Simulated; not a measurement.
A structure of TaSe2 on TaSe2 (TaSe2 trigonal-prismatic (1H); facing atoms over hollows or bridges) off equilibrium:

```yaml
crystal:
  lattice:
    - [3.43743, 0.00000, 0.00000]
    - [-1.71871, 2.97690, 0.00000]
    - [0.00000, 0.00000, 28.02000]
  atoms:
    - { symbol: Se, position: [0.66667, 0.33333, 0.32120] }
    - { symbol: Ta, position: [0.33333, 0.66667, 0.38116] }
    - { symbol: Se, position: [0.66667, 0.33333, 0.44111] }
    - { symbol: Se, position: [0.66667, 0.66667, 0.55889] }
    - { symbol: Ta, position: [0.00000, 0.33333, 0.61884] }
    - { symbol: Se, position: [0.66667, 0.66667, 0.67880] }
```

Method: PBE+D3(BJ) (plane waves to 420 eV, PAW). Scalar-relativistic, without spin–orbit coupling; the runs are not spin-polarised. Its k-point mesh 15×15×1, Fermi–Dirac width 0.05 eV. A dipole correction is on.

**Question.** What forces act on the atoms (eV/Å, in the order given)?

**Answer.** 
| atom | Fx | Fy | Fz |
|---|---|---|---|
| Se1 | -0.004 | 0.003 | -0.045 |
| Ta2 | -0.003 | -0.007 | 0.137 |
| Se3 | 0.034 | -0.049 | -0.033 |
| Se4 | -0.034 | 0.049 | 0.033 |
| Ta5 | 0.003 | 0.007 | -0.137 |
| Se6 | 0.004 | -0.003 | 0.045 |
